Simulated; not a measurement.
Input and output of a self-consistent single point for a (001) slab of K3Sb (cut from a parent of space group no. 194; 8 atoms in the cell) (unnamed code).

Level of theory: PBEsol, default PAW files made with PBE (plane waves; the unnamed code).

The change in words: vacuum of 5 angstrom (first run: 14 Å). Reference geometry:
```xyz
8
Lattice="6.0553 0.0000 0.0000 -3.0277 5.2441 0.0000 0.0000 0.0000 22.9797" Properties=species:S:1:pos:R:3 pbc="T T T"
K      0.0000     3.4960    10.6070
K      3.0277     1.7480    12.3727
K      3.0277     1.7480    15.9797
K      0.0000     3.4960     7.0000
K      0.0000     0.0000    14.1762
K      0.0000     0.0000     8.8035
Sb     3.0277     1.7480     8.8035
Sb     0.0000     3.4960    14.1762
```

Reference input (self-consistent single point, DFT, PBEsol, plane waves, default PAW files made with PBE): basis.ecutwfc = 30.9 Ry; kpoints.mp_grid.grid = 4 4 1; hamiltonian.xc = pbesol; hamiltonian.pseudopotentials = {kind: paw} (the program's default PAW files); scf.occupations.method = fermi_dirac; scf.occupations.width = 0.0015 Ry. This run's input differs from it in these lines:

Unnamed-code input:
```diff
@@ -5,12 +5,12 @@
     - [-3.027655, 5.244052, 0.000000]
-    - [0.000000, 0.000000, 22.979703]
+    - [0.000000, 0.000000, 13.979687]
   atoms:
-    - { symbol: K, position: [0.333333, 0.666667, 0.461581] }
-    - { symbol: K, position: [0.666667, 0.333333, 0.538419] }
-    - { symbol: K, position: [0.666667, 0.333333, 0.695383] }
-    - { symbol: K, position: [0.333333, 0.666667, 0.304617] }
-    - { symbol: K, position: [0.000000, 0.000000, 0.616901] }
-    - { symbol: K, position: [0.000000, 0.000000, 0.383099] }
-    - { symbol: Sb, position: [0.666667, 0.333333, 0.383099] }
-    - { symbol: Sb, position: [0.333333, 0.666667, 0.616901] }
+    - { symbol: K, position: [0.333333, 0.666667, 0.436847] }
+    - { symbol: K, position: [0.666667, 0.333333, 0.563153] }
+    - { symbol: K, position: [0.666667, 0.333333, 0.821169] }
+    - { symbol: K, position: [0.333333, 0.666667, 0.178831] }
+    - { symbol: K, position: [0.000000, 0.000000, 0.692161] }
+    - { symbol: K, position: [0.000000, 0.000000, 0.307839] }
+    - { symbol: Sb, position: [0.666667, 0.333333, 0.307839] }
+    - { symbol: Sb, position: [0.333333, 0.666667, 0.692161] }
 basis:
```

Output (repeated stretches shortened):

```
SCF iter   1: F=—  HF=-21914.843951 eV  |F-HF|=—  |Δ(HF+E_count)|=         —  Δρ=1.98e-3  dr2=2.98e-2  ethr=1.77e-3  ⟨swp⟩=11.0  Hψ=977  notcnv=0
all-band conjugate gradients solve this SCF's bands
preconditioner: auto → Resta (q_TF=auto, 2.067 Å⁻¹)
SCF iter   2: F=—  HF=-21914.845071 eV  |F-HF|=—  |Δ(HF+E_count)|=   1.12e-3  Δρ=9.81e-4  dr2=7.60e-3  ethr=3.54e-5  ⟨swp⟩=3.8  Hψ=357  notcnv=0  defer=16
   [... lines left out ...]
SCF iter   5: F=—  HF=-21914.848399 eV  |F-HF|=—  |Δ(HF+E_count)|=   2.89e-4  Δρ=4.97e-5  dr2=6.66e-5  ethr=4.05e-7  ⟨swp⟩=2.0  Hψ=233  notcnv=0  defer=16
SCF iter   6: F=—  HF=-21914.848665 eV  |F-HF|=—  |Δ(HF+E_count)|=   2.66e-4  Δρ=2.39e-5  dr2=8.27e-6  ethr=7.93e-8  ⟨swp⟩=2.5  Hψ=220  notcnv=0  defer=16
SCF iter   7: F=—  HF=-21914.848677 eV  |F-HF|=—  |Δ(HF+E_count)|=   1.23e-5  Δρ=8.11e-6  dr2=8.43e-7  ethr=9.85e-9  ⟨swp⟩=3.0  Hψ=345  notcnv=0  defer=16
SCF iter   8: F=-21914.848678 eV  HF=-21914.848678 eV  |F-HF|=4.45e-9  |Δ(HF+E_count)|=   6.68e-7  Δρ=2.33e-6  dr2=5.59e-8  ethr=1.19e-10  ⟨swp⟩=13.0  Hψ=1097  notcnv=0
SCF 1 converged in 8 iterations: F = -21914.848678 eV  dr2 = 5.59e-8
Free energy (F): -21914.848678 eV
Internal energy: -21914.848170 eV  (E = F + TS)
E sigma→0 (E₀):  -21914.848424 eV
Entropy (-TS):   -0.000508 eV (-0.063 meV/atom)
Fermi energy:    2.393912 eV
--- Forces (eV/Å), atoms counted from 1 ---
  atom   1  K      0.00000000    -0.00000000     0.04137320
  atom   2  K      0.00000000     0.00000000    -0.04137320
  atom   3  K     -0.00000000     0.00000000    -0.00762293
  atom   4  K      0.00000000    -0.00000000     0.00762293
  atom   5  K     -0.00000000    -0.00000000    -0.01861393
  atom   6  K      0.00000000     0.00000000     0.01861393
  atom   7  Sb    -0.00000000    -0.00000000    -0.08533754
  atom   8  Sb     0.00000000     0.00000000     0.08533754
--- Stress (GPa, compression-positive) ---
       -0.796501      -0.000000      -0.000000
       -0.000000      -0.796501      -0.000000
       -0.000000      -0.000000      -0.243644
  P = ⅓ Tr σ = -0.6122 GPa (-6.122 kbar)
  The stress holds the Pulay correction. Without it, at fixed plane waves, as pw.x and ABINIT print it: P = -0.6167 GPa
```

The run converged in 8 iterations. Against the reference run the free energy drops by 6.3 meV/atom, the largest force goes from 0.105 to 0.085 eV/Å and the gap on the mesh goes from 0.497 to 0.223 eV.

The starting cell comes from a database of computed structures (which also holds hypothetical and non-ambient phases and stackings), without a prior relaxation at this level. The slab is cut from that crystal, and its faces are unrelaxed. Its lattice was rescaled by up to half a per cent. Spin-orbit coupling is off.
